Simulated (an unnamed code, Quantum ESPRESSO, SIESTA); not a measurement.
## Code comparison for Mg3Sb2 (P-3m1, 5 atoms in the cell)

Self-consistent single point.

```
CELL_PARAMETERS angstrom
      2.28000    -3.94908     0.00000
      2.28000     3.94908     0.00000
      0.00000     0.00000     7.23000
ATOMIC_POSITIONS crystal
  Mg 0.00000 0.00000 0.00000
  Mg 0.33333 0.66667 0.63400
  Mg 0.66667 0.33333 0.36600
  Sb 0.33333 0.66667 0.22800
  Sb 0.66667 0.33333 0.77200
```

Shared settings, as the unnamed code writes them: kpoints.mp_grid.grid = 5 5 3; magnetization.spin_orbit = true; scf.occupations.method = fermi_dirac; scf.occupations.width = 0.02 eV. Potentials and cutoffs stand in the table.

```
code                                                                                                                                                                   model  pressure (GPa)  largest force (eV/Å)       cutoff
----------------  ----------------------------------------------------------------------------------------------------------------------------------------------------------  --------------  --------------------  -----------
unnamed                                                                                                                      PBE with spin-orbit coupling, default PAW files            1.12                 0.132      default
SIESTA            GGA PBE with spin-orbit coupling, numerical atomic orbitals DZP, PseudoDojo PBE fully relativistic norm-conserving potentials (rewritten from UPF to PSML)               –                 0.414  grid 350 Ry
Quantum ESPRESSO                                                              PBE, spin-orbit coupling, PseudoDojo fully relativistic norm-conserving (PBE) pseudopotentials            1.18                 0.138        85 Ry
```

Size of the force on each atom (eV/Å): Sizes of forces hide their directions.

```
code                Mg1    Mg2    Mg3    Sb4    Sb5
----------------  -----  -----  -----  -----  -----
unnamed           0.000  0.034  0.034  0.132  0.132
SIESTA            0.000  0.064  0.064  0.414  0.414
Quantum ESPRESSO  0.000  0.041  0.041  0.138  0.138
```

A dash marks a value that a program does not give, or that is left out as unsure.

No clean gap comes from the unnamed code, SIESTA and Quantum ESPRESSO: levels at the Fermi energy touch, overlap or are partly filled at this smearing.

The spread over the programs that give each value: pressure within 0.06 GPa; largest force within 0.282 eV/Å.

SIESTA uses small atom-centred bases, whose incompleteness enters pressures, forces and empty levels differently from a plane-wave cutoff. The unnamed code's pressure is given at a fixed set of plane waves, as the other plane-wave codes print theirs. In the force vectors, SIESTA (by 0.279) lies more than 0.08 eV/Å from the median of the plane-wave programs.

The starting cell has typed, rounded lattice constants, without a prior relaxation at this level.

Left out of this page: Elk (with a known weakness of the program).

Keys are those of the unnamed code.
